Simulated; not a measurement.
Structure of amorphous Si$_{24}$O$_{48}$C (periodic cell):

```xyz
73
Lattice="10.1162 -0.1680 -0.1832 -0.1680 10.4571 -0.1157 -0.1832 -0.1157 10.3818" Properties=species:S:1:pos:R:3 pbc="T T T"
Si     5.4980     0.2033     5.5048
Si     3.0041     9.0944     2.1980
Si     4.4900     3.0791     5.7919
Si     7.0893     5.7258     1.7220
Si     2.2582     2.3642     7.7562
Si     5.7016     5.6810     6.7169
Si     8.2715     0.1012     6.6380
Si     0.7780     5.6454     4.1833
Si    10.0227    -0.1134     4.2499
Si     9.2527     7.6694     2.6801
Si     9.2093     2.7981     7.7501
Si     5.4699     8.5396     0.7905
Si     5.3021     6.6095     9.4943
Si     1.9483     4.0848     1.6022
Si     0.3427     9.1695     0.4077
Si     4.8830     3.5853     2.6987
Si     2.6892     6.5671     6.5157
Si     5.3837     0.5131     2.4741
Si     2.4722     9.2894     5.2242
Si     2.6273     5.0441     9.3117
Si     8.2135     3.2776     0.1575
Si     8.6319     5.4697     6.1729
Si     8.8854     7.9588     8.1104
Si     0.0637     1.5768     1.6196
O      6.1671     6.1132     8.2537
O      4.3466     6.5424     6.3449
O      5.5716     2.1276     2.3029
O      8.9431     9.3072     7.0940
O      1.2310     4.6177     2.9834
O      5.4495     1.7832     5.8102
O      2.8139     3.5204     8.8308
O      9.3763     8.1668     1.1410
O      8.9608     0.6131     5.2317
O      6.5507    10.0573     6.2741
O      3.8530    10.0342     5.6682
O      9.1145     8.9562     3.6580
O      8.5297     4.0345     6.9378
O      0.1497     0.3168     0.5814
O      8.7353     2.2004     1.2656
O      9.0974     3.2267     9.3360
O      9.3150     6.6666     7.0480
O      4.2318     8.0899     1.7239
O      7.8984     6.7060     2.7236
O      1.8542     5.1165     0.2949
O      8.3155     1.4360     7.5887
O      2.9733     2.7911     6.2801
O      4.9820     8.2298     9.5742
O      5.2421     4.1355     6.7749
O      2.2447     5.9960     8.0029
O      5.9450     4.8169     2.4034
O      6.4759     2.8286     9.9746
O      0.1961     1.0183     3.1462
O      3.7916     0.1649     2.2576
O      9.5036     5.1386     4.8051
O      6.0589     9.9696     1.2757
O      4.4869     3.6617     4.2628
O      3.5478     3.8335     1.8254
O      2.6829     8.6596     3.7197
O      1.8015     8.9591     1.1402
O      5.1020     1.2315     9.0840
O      2.2164     8.1177     6.3274
O      0.6392     2.7586     7.5036
O      7.0469     5.8830     5.8085
O      1.2516     2.6427     1.2817
O      6.3401     6.9099     0.6630
O      4.0712     5.6530     9.8437
O      0.4451     7.0182     3.3580
O      1.9992     5.7462     5.2710
O      8.0370     4.7882     0.8003
O      1.1607    10.2548     5.1019
O      5.8864    -0.0110     3.9205
O      0.1378     8.4477     9.2903
C      6.1308     1.5683     9.5906
```

Level of theory: PBE, scalar-relativistic without spin-orbit coupling (plane waves to 420 eV, PAW).

It comes from a melt-quench run on a machine-learned potential (CHGNet), relaxed afterwards by DFT. O atoms were pushed apart under 1.9 Å during the dynamics, to hinder bonds among them. The hot cell started wider than the set density and was brought back towards it in steps. It is the lowest in DFT energy of 2 quenches. It is a model cell: composition and starting density were chosen by hand, and all elements were melted together. No dispersion term was used. The calculation was not spin-polarised, so unpaired electrons at the undercoordinated Si and C atoms were not allowed for; a spin-polarised state may lie lower and shift the atoms near these defects. Its density started from a set value of 2.20 and ended at 2.20 g/cm³. The quench (nominally 480 K/ps over its main leg) was far faster than any real one, so the model tends to hold more defects than a real film. Values belong to this one cell and scatter from quench to quench. The volume was held where the preparation left it and the shape relaxed, at a PBE pressure of -1.4 GPa (tension). Stress components on the final sampling reach 1.7 GPa. On a 2×2×2 Γ-centred mesh force components of up to 0.12 eV/Å stay, since the relaxation ran on the zone centre alone. Cycles of charging lowered its energy after that relaxation.

Bonds are counted up to Si-Si 2.60 Å, Si-O 1.98 Å, Si-C 2.19 Å, O-O 1.58 Å, O-C 1.70 Å, C-C 1.78 Å. Two cations that share two anions don't count as bonded, nor two that share one unless they lie closer than Si-Si 2.38 Å, Si-C 2.00 Å, C-C 1.63 Å.

**Question.** Give the coordination numbers, mean bond lengths and angles.

**Answer.** 
```
Item                                                   Result
-----------------------  ------------------------------------
Mean coordination of Si            3.92 (2 with 3, 22 with 4)
Mean coordination of O   2.00 (1 with 1, 46 with 2, 1 with 3)
Mean coordination of C                        2.00 (1 with 2)
Mean Si-O bond           1.645 Å (spread 0.037 Å, 94 counted)
Mean O-C bond             1.279 Å (spread 0.083 Å, 2 counted)
Bond angle at Si                     mean 109.1°, spread 5.2°
Bond angle at O                     mean 138.9°, spread 14.1°
```

**Question.** Which atoms depart from the most common coordination of their element?

**Answer.** Si5 has 3 (O31 1.67 Å, O62 1.69 Å, O46 1.69 Å); Si23 has 3 (O28 1.69 Å, O72 1.72 Å, O41 1.73 Å); O60 has 1 (C73 1.20 Å); O65 has 3 (Si4 1.76 Å, Si13 1.78 Å, Si12 1.85 Å).

**Question.** List the pairs of like atoms that count as bonded by the rules above.

**Answer.** There are none by these rules.
